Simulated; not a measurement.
Consider a 16-atom cell of (Zn,Sn)N started in the wurtzite structure, site fractions Zn 0.500, Sn 0.500, short-range order -0.17 among the nearest mixed sites (0 is random, a negative value favours unlike neighbours), space group P1 at the end. Its start:

```
CELL_PARAMETERS angstrom
      6.82483    -0.00089    -0.00001
     -0.00077     5.90811    -0.00020
     -0.00001    -0.00019     5.52123
ATOMIC_POSITIONS crystal
  Sn 0.99402 0.32732 0.00577
  Sn 0.50570 0.33806 0.01043
  Sn 0.25653 0.82977 0.00560
  Zn 0.74207 0.83889 0.01111
  Zn 0.25947 0.17235 0.48832
  Zn 0.73949 0.15909 0.49285
  Zn 0.51012 0.66150 0.49252
  Sn 0.99225 0.67147 0.48845
  N  0.00179 0.33052 0.38123
  N  0.49969 0.33501 0.38123
  N  0.25057 0.83463 0.38094
  N  0.74706 0.83541 0.37239
  N  0.24989 0.16718 0.87439
  N  0.74957 0.16427 0.87220
  N  0.50172 0.66797 0.87203
  N  0.00006 0.66656 0.87851
```

Methods: PBE (plane waves to 420 eV, PAW); HSE06 (plane waves to 420 eV, PAW). Geometries and values that name no level are of the first. No spin–orbit coupling. Its k-point mesh 3×4×4, Fermi–Dirac width 0.01 eV. HSE06 ran on meshes of its own (2×3×3); its edges and gaps are taken over the mesh and over extra points off it, mostly where PBE has its edges.

Task: Predict the alloy's volume, bond lengths and gap.

Result: The volume per atom is 13.97 Å³. The N–Sn bonds (within 1.22 times the sum of covalent radii) is 2.101 Å on average, from 2.040 to 2.166 (16) and the N–Zn bonds (within 1.22 times the sum of covalent radii) is 2.074 Å on average, from 2.003 to 2.169 (16). The PBE gap over the mesh and listed points off it comes out as 0.08 eV and the HSE06 gap (2×3×3 mesh) is 0.53 eV.
